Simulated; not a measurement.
Input for Pd 2H with hex-E stacking, 11 layers (in a parent form that need not be the stable one):

Input:
```yaml
crystal:
  lattice:
    - [2.777730357, 0.000000028, 0.0]
    - [-1.388865204, 2.405585042, 0.0]
    - [0.0, 0.0, 25.401500485]
  atoms:
    - { symbol: Pd, position: [0.0, 0.0, 0.0] }
    - { symbol: Pd, position: [0.3333333, 0.6666667, 0.0909091] }
    - { symbol: Pd, position: [0.0, 0.0, 0.1818182] }
    - { symbol: Pd, position: [0.3333333, 0.6666667, 0.2727273] }
    - { symbol: Pd, position: [0.0, 0.0, 0.3636364] }
    - { symbol: Pd, position: [0.3333333, 0.6666667, 0.4545455] }
    - { symbol: Pd, position: [0.0, 0.0, 0.5454545] }
    - { symbol: Pd, position: [0.3333333, 0.6666667, 0.6363636] }
    - { symbol: Pd, position: [0.0, 0.0, 0.7272727] }
    - { symbol: Pd, position: [0.3333333, 0.6666667, 0.8181818] }
    - { symbol: Pd, position: [0.6666667, 1.3333333, 0.9090909] }
basis:
  ecutwfc: 420
  ecutrho_ratio: 4
  xc_grid: 2
kpoints:
  mp_grid: { grid: [27, 27, 4] }
hamiltonian:
  xc: pbe
  dispersion: none
  pseudopotentials: { kind: paw }
scf:
  n_extra_bands: 30
  occupations: { method: fermi_dirac, width: 0.1 }
output:
  forces: true
  stress: true
relax:
  f_tol: 0.01
  max_steps: 60
  cell: { fix: [a, b, gamma], stress_tol: 0.03 }
```

The numbers are results of PBE (plane waves to 420 eV, PAW), not measurements. No spin–orbit coupling. Its k-point mesh 27×27×4, Fermi–Dirac width 0.1 eV.

Q: Write the closing report of this run, without the band table and long remarks, to eight decimals at most.

A: 
```
SCF converged after 6 iterations
Free energy (F): -76701.511104 eV
Harris-Foulkes:  -76701.511104 eV  (|F-HF|=2.91e-11)
Internal energy: -76700.746580 eV  (E = F + TS)
E sigma→0 (E₀):  -76701.128842 eV
Entropy (-TS):   -0.764524 eV (-69.502 meV/atom)
Fermi energy:    18.749323 eV
--- Per-component energies (eV) ---
  E_band       = -1686.189668
  E_kinetic    = 5644.380469
  E_local      = -19902.857897  (includes V_loc(G=0)·N_el)
  E_nonlocal   = 2390.255897
  E_hartree    = 8064.808331
  E_xc         = -1852.695371
  E_vxc        = -2324.143779  (∫ρ·V_xc dr)
  E_paw        = -41252.606136  (= ΣΔE_a)
  E_vpaw       = -3623.443347  (= ΣTr[D̂ρ^β])
  E_aug_tail   = 0.002367  (compensation charges beyond the density's cutoff)
  E_ewald      = -29792.034239
  E_smearing   = -0.764524  (= −TS)
  E_closure    = 0.000000  (closes the sum)
  Σ components = -76701.511104   (vs F -76701.511104, Δ=0.00e0)
--- Forces (eV/Å), atoms counted from 1 ---
  atom   1  Pd     0.00000000    0.00000000    -0.00277480
  atom   2  Pd    0.00000000     0.00000000    -0.00080634
  atom   3  Pd     0.00000000    0.00000000     0.00015759
  atom   4  Pd    0.00000000     0.00000000     0.00028083
  atom   5  Pd     0.00000000    0.00000000     0.00013523
  atom   6  Pd    0.00000000     0.00000000    -0.00013523
  atom   7  Pd     0.00000000    0.00000000    -0.00028083
  atom   8  Pd    0.00000000     0.00000000    -0.00015759
  atom   9  Pd     0.00000000    0.00000000     0.00080634
  atom  10  Pd    0.00000000     0.00000000     0.00277480
  atom  11  Pd     0.00000000     0.00000000     0.00000000
  max |Σ_I F_I| component: 7.81e-18 eV/Å
--- Stress (GPa, compression-positive) ---
        0.375802       0.000000      0.000000
        0.000000       0.375802      0.000000
       0.000000      0.000000      -0.008391
  P = ⅓ Tr σ = 0.2477 GPa (2.477 kbar)
--- Relaxed structure (3 steps of the walk, 3 accepted, 1 SCFs on fresh bases) ---
  F+E_penalty+E_count = -76701.51110389 eV   max|allowed force component| = 2.775e-3 eV/Å   (the final SCF, on the basis selected at the relaxed cell)
  cell:  # Å, volume = 169.2421 Å³
    - [2.77773036, 2.87224318e-8, 0.0]
    - [-1.38886520, 2.40558504, 0.0]
    - [0.0, 0.0, 25.32781077]
  atoms:
    - { symbol: Pd, position: [0.0, 0.0, -0.00071217] }
    - { symbol: Pd, position: [0.33333333, 0.66666667, 0.08997927] }
    - { symbol: Pd, position: [0.0, 0.0, 0.18116684] }
    - { symbol: Pd, position: [0.33333333, 0.66666667, 0.27233274] }
    - { symbol: Pd, position: [0.0, 0.0, 0.36350411] }
    - { symbol: Pd, position: [0.33333333, 0.66666667, 0.45467770] }
    - { symbol: Pd, position: [0.0, 0.0, 0.54584908] }
    - { symbol: Pd, position: [0.33333333, 0.66666667, 0.63701498] }
    - { symbol: Pd, position: [0.0, 0.0, 0.72820255] }
    - { symbol: Pd, position: [0.33333333, 0.66666667, 0.81889399] }
    - { symbol: Pd, position: [0.66666667, 1.33333333, 0.90909091] }
```

Cost: roughly 8 core-minutes.
